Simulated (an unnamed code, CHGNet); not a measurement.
CsCl-type CuZn, formation enthalpy

Reference value: -0.124 eV/atom (measured, temperature not stated, not corrected to a static lattice; as tabulated in Nepal et al. (2020), arXiv:2007.11150).

```json
[
 {"level (code)": "CHGNet-r²SCAN (CHGNet)", "value (eV/atom)": "-0.072", "difference (eV/atom)": "+0.052"},
 {"level (code)": "LDA (unnamed code)", "value (eV/atom)": "-0.106", "difference (eV/atom)": "+0.018"},
 {"level (code)": "PBE (unnamed code)", "value (eV/atom)": "-0.091", "difference (eV/atom)": "+0.033"},
 {"level (code)": "PBEsol (unnamed code)", "value (eV/atom)": "-0.103", "difference (eV/atom)": "+0.021"},
 {"level (code)": "rVV10 (unnamed code)", "value (eV/atom)": "-0.083", "difference (eV/atom)": "+0.041"},
 {"level (code)": "r²SCAN (unnamed code)", "value (eV/atom)": "-0.108", "difference (eV/atom)": "+0.016"},
 {"level (code)": "PBE0 (unnamed code)", "value (eV/atom)": "-0.118", "difference (eV/atom)": "+0.006"}
]
```

With a margin of 0.050 eV/atom (twice that across the reference) picked here for doubts on the reference and the settings, and for temperature and zero-point motion, these levels can't be ranked.

The measured value isn't corrected to a static lattice, so vibrations enter the comparison.  PBE0: the run has no spin polarisation, which suits CuZn, Cu and Zn, as all three are non-magnetic. Each level is taken at its own relaxed cell. The unnamed code's density-functional and Hartree–Fock values are scalar-relativistic unless marked +SOC, with PAW data made under PBE.

Machine-learned potentials (CHGNet-r²SCAN) are trained on DFT data, which may include these solids.

Differences are worked out from the printed values.

The unnamed code is a quantum-chemistry and plane-wave program.
